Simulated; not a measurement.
MoSe2 in the 2H-MoS2 type structure (space group P6_3/mmc, No. 194; layered, stacked along the Cartesian z axis)

```cif
data_Mo2Se4
_chemical_formula_sum 'Mo2 Se4'
_space_group_name_H-M_alt 'P 1'
_space_group_IT_number 1
_cell_length_a 3.30492
_cell_length_b 3.30492
_cell_length_c 13.09141
_cell_angle_alpha 90.000
_cell_angle_beta 90.000
_cell_angle_gamma 120.000
loop_
_space_group_symop_operation_xyz
  'x, y, z'
loop_
_atom_site_label
_atom_site_type_symbol
_atom_site_fract_x
_atom_site_fract_y
_atom_site_fract_z
_atom_site_occupancy
Mo1 Mo 0.33333 0.66667 0.25000 1
Mo2 Mo 0.66667 0.33333 0.75000 1
Se1 Se 0.33333 0.66667 0.62343 1
Se2 Se 0.66667 0.33333 0.12343 1
Se3 Se 0.66667 0.33333 0.37657 1
Se4 Se 0.33333 0.66667 0.87657 1
```

The values are results of r2SCAN+rVV10, no spin-orbit coupling, earlier PAW set, not measurements. Γ-centred 11×11×3 mesh, Fermi–Dirac width 0.05 eV.

| Item | Result |
|---|---|
| Volume per atom | 20.64 Å³ |
| Density | 6.81 g/cm³ |
| Band gap | 0.98 eV, indirect, Γ → k = (0.182, 0.182, 0) in the run's primitive reciprocal basis |
| Electron mass (principal values) | 0.50, 0.53, 0.77 mₑ |
| Hole mass (principal values) | 0.83, 0.83, 1.2 mₑ |
| Total energy | -5307.369 eV/atom (σ→0; compares only within this code and set-up) |

Effective masses come from finite differences of ±0.01 Å⁻¹. No phonon test of stability was made.
